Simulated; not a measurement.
Start of a relaxation of (Zn,Cd)O alloy cell Cd13Zn23O36 (wurtzite start), prepared with a machine-learned potential:

```xyz
72
Lattice="10.2924 -0.0002 0.0000 -5.1464 8.9142 -0.0002 0.0000 -0.0003 10.9988" Properties=species:S:1:pos:R:3 pbc="T T T"
Cd     0.0259     1.9863    -0.0064
Zn    -0.0054     2.0352     5.4807
Cd    -1.7291     4.9569     0.0119
Zn    -1.7168     4.8993     5.4805
Zn    -3.4169     7.9230     0.0313
Cd    -3.4587     7.9311     5.4305
Zn     3.4081     1.9579     0.0315
Zn     3.4195     2.0633     5.4499
Cd     1.7233     4.9198    -0.0292
Zn     1.7257     4.9284     5.5295
Cd    -0.0342     7.9080     0.0431
Cd     0.0141     7.9179     5.4386
Cd     6.8587     2.0141     0.0077
Zn     6.8766     2.0404     5.4743
Cd     5.1497     4.9570    -0.0489
Zn     5.1355     4.9430     5.5345
Cd     3.4679     7.9115    -0.0308
Zn     3.4424     7.8776     5.5291
Zn     1.7512     0.9696     2.7624
Cd     1.6984     0.9834     8.2244
Zn    -0.0210     4.0037     2.8894
Zn    -0.0294     3.9997     8.0815
Zn    -1.7417     6.9017     2.7607
Zn    -1.7456     6.8482     8.2272
Zn     5.1080     1.0001     2.8124
Cd     5.1646     1.0056     8.1685
Cd     3.4345     3.9538     2.7900
Zn     3.4306     3.9998     8.1380
Zn     1.7070     6.9118     2.8551
Zn     1.7442     6.8862     8.1373
Cd     8.5816     0.9846     2.8339
Zn     8.5806     1.0004     8.0646
Zn     6.8786     4.0095     2.8918
Zn     6.8895     4.0031     8.0756
Zn     5.1804     6.9198     2.8090
Zn     5.1444     6.9017     8.1891
O      0.1371     2.0849     2.2429
O     -0.1023     2.0682     7.4784
O     -1.7163     4.9283     2.2615
O     -1.7150     4.9605     7.4921
O     -3.4310     7.9142     2.1410
O     -3.4318     7.7538     7.6223
O      3.4310     1.8326     2.0704
O      3.4099     2.1364     7.4287
O      1.5600     5.0265     2.2079
O      1.7208     4.9447     7.5459
O      0.0004     7.9238     2.3370
O     -0.0168     7.7410     7.6593
O      6.7238     2.0864     2.2592
O      6.9849     2.0773     7.4678
O      5.3009     5.0246     2.1928
O      5.1367     4.9646     7.5577
O      3.4316     7.7550     2.2097
O      3.4472     7.8969     7.5554
O      1.7166     1.1664     4.7841
O      1.8440     0.8975    10.4513
O      0.0085     3.9784     4.8979
O     -0.0187     3.9659    10.0665
O     -1.7257     6.7506     4.7298
O     -1.8586     6.9998    10.2318
O      5.1415     1.1731     4.8290
O      5.0122     1.0589    10.3715
O      3.4337     4.0089     4.9987
O      3.4294     3.7753    10.1823
O      1.8607     6.8310     4.8478
O      1.7105     6.9344    10.1256
O      8.5817     0.9718     5.0499
O      8.5779     0.9988    10.0804
O      6.8493     3.9850     4.8999
O      6.8680     3.9713    10.0528
O      5.0074     6.8318     4.8052
O      5.3048     7.0203    10.1965
```

Level of theory: PBE (plane waves to 420 eV, PAW). No spin–orbit coupling. Its k-point mesh 2×2×2, Fermi–Dirac width 0.01 eV.

Held fixed: nothing of the cell; free forces relaxed under 0.03 eV/Å.

### Question
What does it relax into, and how much energy is released?

### Answer
The energy falls by 0.116 eV, and the end has space group P1.

```xyz
72
Lattice="10.2024 -0.0026 -0.0017 -5.1034 8.8589 -0.0021 -0.0019 -0.0036 11.0261" Properties=species:S:1:pos:R:3 pbc="T T T"
Cd     0.0075     1.9840     0.0100
Zn     0.0045     2.0163     5.4932
Cd    -1.7204     4.9011     0.0242
Zn    -1.7079     4.8871     5.4999
Zn    -3.3841     7.8600     0.0482
Cd    -3.4326     7.9032     5.4514
Zn     3.3907     1.9287     0.0389
Zn     3.3852     2.0475     5.4710
Cd     1.7040     4.8738    -0.0335
Zn     1.7065     4.9074     5.5472
Cd    -0.0190     7.8346     0.0992
Cd     0.0008     7.8791     5.4473
Cd     6.8099     2.0048     0.0255
Zn     6.8076     2.0209     5.4892
Cd     5.0901     4.9155    -0.0685
Zn     5.0869     4.9253     5.5470
Cd     3.4341     7.8735    -0.0357
Zn     3.4117     7.8277     5.5567
Zn     1.7322     0.9759     2.7433
Cd     1.6803     0.9730     8.2925
Zn    -0.0194     3.9785     2.8940
Zn    -0.0286     3.9650     8.0958
Zn    -1.7292     6.8631     2.7585
Zn    -1.7223     6.8057     8.2733
Zn     5.0667     1.0095     2.8138
Cd     5.1234     0.9836     8.2228
Cd     3.4027     3.9444     2.7951
Zn     3.3954     3.9505     8.1649
Zn     1.6980     6.8668     2.8628
Zn     1.7205     6.8426     8.1683
Cd     8.5056     0.9603     2.8629
Zn     8.5047     0.9917     8.0880
Zn     6.8108     3.9835     2.8912
Zn     6.8214     3.9659     8.0918
Zn     5.1289     6.8730     2.7975
Zn     5.1018     6.8599     8.2171
O      0.1188     2.0748     2.2298
O     -0.0867     2.0423     7.4888
O     -1.7028     4.8968     2.2467
O     -1.7032     4.9335     7.5077
O     -3.4067     7.8708     2.1277
O     -3.3923     7.7170     7.6387
O      3.4055     1.8435     2.0610
O      3.3806     2.0956     7.4497
O      1.5428     4.9994     2.1797
O      1.7047     4.9102     7.5622
O      0.0035     7.8830     2.3512
O     -0.0223     7.6950     7.6597
O      6.6826     2.0726     2.2471
O      6.9087     2.0502     7.4778
O      5.2525     4.9906     2.1542
O      5.0848     4.9322     7.5728
O      3.3974     7.7084     2.1814
O      3.4150     7.8476     7.5789
O      1.7018     1.1592     4.7718
O      1.8135     0.8825    10.4981
O      0.0056     3.9574     4.9050
O     -0.0281     3.9314    10.0727
O     -1.7267     6.7171     4.7330
O     -1.8280     6.9386    10.2740
O      5.0915     1.1637     4.8304
O      4.9856     1.0183    10.4112
O      3.4003     3.9828     4.9961
O      3.3942     3.7270    10.1926
O      1.8380     6.7964     4.8587
O      1.6931     6.8773    10.1500
O      8.5057     0.9565     5.0675
O      8.4974     0.9924    10.0904
O      6.7812     3.9604     4.9021
O      6.8007     3.9315    10.0587
O      4.9670     6.7989     4.8027
O      5.2558     6.9669    10.2153
```
